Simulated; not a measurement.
Worked example: relaxation of cell and atoms of Li3YBi2 (P-3m1, 6 atoms in the cell).

Method: PBEsol, default PAW files made with PBE (plane waves).

The change in words: atoms on their sites; basis.ecutwfc: 420 eV → 210 eV; relax: default → cell and atoms. Reference geometry:
```
Li3YBi2
1.0
    4.61481     0.00000     0.00000
   -2.30741     3.99654     0.00000
    0.00000     0.00000     7.28770
Li Y Bi
3 1 2
Direct
  0.66667   0.33333   0.35780
  0.33333   0.66667   0.64906
  0.00000   0.00000   0.50000
  0.00000   0.00000   0.00000
  0.66667   0.33333   0.75259
  0.33333   0.66667   0.24741
```

Reference input (self-consistent single point, DFT, PBEsol, plane waves, default PAW files made with PBE): basis.ecutwfc = 420 eV; kpoints.mp_grid.grid = 7 7 4; hamiltonian.xc = pbesol; hamiltonian.pseudopotentials = {kind: paw} (the program's default PAW files); scf.occupations.method = gaussian; scf.occupations.width = 0.1 eV. This run's input differs from it in these lines:

Input:
```diff
@@ -7,3 +7,3 @@
   atoms:
-    - { symbol: Li, position_ang: [2.307407, 1.332180, 2.607546] }
+    - { symbol: Li, position_ang: [2.307407, 1.332180, 2.557545] }
     - { symbol: Li, position_ang: [-0.000002, 2.664363, 4.730153] }
@@ -14,3 +14,3 @@
 basis:
-  ecutwfc: 420.0 eV
+  ecutwfc: 210.0 eV
 kpoints:
@@ -22,2 +22,4 @@
   occupations: { method: gaussian, width: 0.1 eV }
+relax:
+  cell: {}
 output:
```

Output, abridged:

```
   [... SCF lines of the steps left out ...]
relax step   1: F+E_penalty+E_count = -28879.38370739 eV  Δ(F+E_penalty+E_count) = +0.000e0 eV  max|allowed force component| = 3.149e-2 eV/Å  Δτ_max = 0.0000 Å  P = -0.231 GPa  Ω = 134.409 Å³  (8 SCF iters, dr2 threshold 1.00e-7 eV, accepted)
relax step   2: F+E_penalty+E_count = -28880.02514027 eV  Δ(F+E_penalty+E_count) = -6.414e-1 eV  max|allowed force component| = 6.003e-2 eV/Å  Δτ_max = 0.0327 Å  P = +3.947 GPa  Ω = 133.217 Å³  energy of the carried Pulay correction = +6.672e-1 eV  [...]
   [... lines left out ...]
relax step  38: F+E_penalty+E_count = -28879.32102492 eV  Δ(F+E_penalty+E_count) = +1.943e-3 eV  max|allowed force component| = 6.300e-4 eV/Å  Δτ_max = 0.0006 Å  P = +0.001 GPa  Ω = 133.963 Å³  energy of the carried Pulay correction = -1.956e-3 eV  [...]
relax step  39: F+E_penalty+E_count = -28879.32104145 eV  Δ(F+E_penalty+E_count) = -1.653e-5 eV  max|allowed force component| = 2.045e-4 eV/Å  Δτ_max = 0.0000 Å  P = +0.004 GPa  Ω = 133.963 Å³  stress off target by 3.72e-2 GPa  SCF on the basis [...]
basis re-selected at this cell: Δ(F+E_penalty+E_count) = -1.653e-5 eV, ΔP = +0.003 GPa vs the last step
the relaxation is at rest under the 12 symmetry operations that the run kept from its start: a minimum is not shown …
Free energy (F): -28879.321041 eV
Internal energy: -28879.317228 eV  (E = F + TS)
E sigma→0 (E₀):  -28879.319135 eV
Entropy (-TS):   -0.003813 eV (-0.636 meV/atom)
Fermi energy:    8.711172 eV
--- Forces (eV/Å), atoms counted from 1 ---
  atom   1  Li     0.00000000     0.00000000    -0.00003899
   [... lines left out ...]
  cell:  # Å, volume = 133.9628 Å³
   [... lines left out ...]
    - { symbol: Li, position: [-1.8055593228630336e-34, 0.0, 0.49999999999999994] }
    - { symbol: Y, position: [-1.715422600520352e-34, -8.182635365939609e-36, 4.2616852032915855e-21] }
    - { symbol: Bi, position: [0.6666666666666666, 0.33333333333333326, 0.752583043614015] }
    - { symbol: Bi, position: [0.33333333333333326, 0.6666666666666665, 0.2474169563859846] }
```

The run converged. 

Summary of the result:
Free energy E − TS (on the zero of these files): -28879.3210 eV
Fermi level (on the code's own zero): 8.71 eV
Pressure: 0.00 GPa
Final cell: a = b = 4.624 Å, c = 7.236 Å, α = β = 90.00°, γ = 120.00°
Final volume per atom: 22.33 Å³
Relaxation steps: 39

The starting cell comes from a database of computed structures (which also holds hypothetical and non-ambient phases and stackings), without a prior relaxation at this level. Its lattice was rescaled by up to half a per cent. The relaxation keeps the symmetry of its start, so its end need not be a minimum. The program's pressure includes its estimate of the finite-basis (Pulay) stress. Without the estimate this run gives -90.10 GPa. The cutoff lies below the one recommended for these files, and the energy is far from converged: the reference run at 420 eV gives -28892.37 eV, even with one Li atom off its site. The plane waves are selected anew as the cell changes, so the log's jump in energy at step 2, and its end above the energy of step 1, are artefacts of the coarse basis and no measure of the energy gained by relaxing. The final cell, too, is that of a coarse basis and should not be taken as the converged PBEsol cell.

Cost on one core of a shared machine: roughly 90 s.
